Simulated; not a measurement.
Data:

```xyz
6
Lattice="-1.8139 2.7872 5.8417 1.8139 -2.7872 5.8417 1.8139 2.7872 -5.8417" Properties=species:S:1:pos:R:3 pbc="T T T"
Rb     0.0000     2.7872     1.9510
Rb     1.8139     0.0000     3.8907
Li     1.8139     0.0000     0.0000
H      0.0000     0.0000     1.4670
H      0.0000     0.0000    10.2164
H      0.0000     0.0000     5.8417
```

No spin polarisation.

Calculations: Kohn–Sham DFT with the PBEsol functional, run with PAW and 420 eV plane waves, no spin-orbit coupling. Γ-centred 11×11×11 mesh, Fermi–Dirac width 0.05 eV.

Task: Predict the band gap, gap character and hole mass.

Result: 
- Band gap = 2.15 eV
- Gap character (in this cell's own zone, which can be folded) = indirect, W → T
- Hole mass = 0.52 mₑ along a, 0.90 mₑ along b, 0.97 mₑ along c (at W)

These are small ordered cells, not random alloys; other orderings at the same x differ. Effective masses come from finite differences of ±0.01 Å⁻¹. No phonon test of stability was made. The cell was made from RbH by this change: x(Li) = 0.333, 6 atoms, Immm.
